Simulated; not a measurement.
## CuI, response to strain

The parent structure is CuI in the zinc blende structure (space group F-43m, No. 216).

```xyz
2
Lattice="0.0000 3.0397 3.0397 3.0397 0.0000 3.0397 3.0397 3.0397 0.0000" Properties=species:S:1:pos:R:3 pbc="T T T"
Cu     0.0000     0.0000     0.0000
I      1.5198     1.5198     1.5198
```

Cartesian axes are those of the cell as printed.

Strains are applied to the cell and any free atomic positions relax.

Calculations: PBE, PAW, 420 eV (without spin-orbit coupling).

Candidates:
(a) tensor shear ε_xy = +2.00 %
(b) tensor shear ε_xy = +1.71 %
(c) tensor shear ε_xy = +1.43 %
(d) tensor shear ε_xy = +0.57 %

Notes on the quantities. energy relative to the base: free energy F.

**Question.** Order them by energy relative to the base, lowest first.

**Answer.** (d) tensor shear ε_xy = +0.57 % (+0.2 meV/atom), (c) tensor shear ε_xy = +1.43 % (+1.6 meV/atom), (b) tensor shear ε_xy = +1.71 % (+2.2 meV/atom), (a) tensor shear ε_xy = +2.00 % (+3.0 meV/atom)

No phonon test of stability was made. All final runs are without spin polarisation.
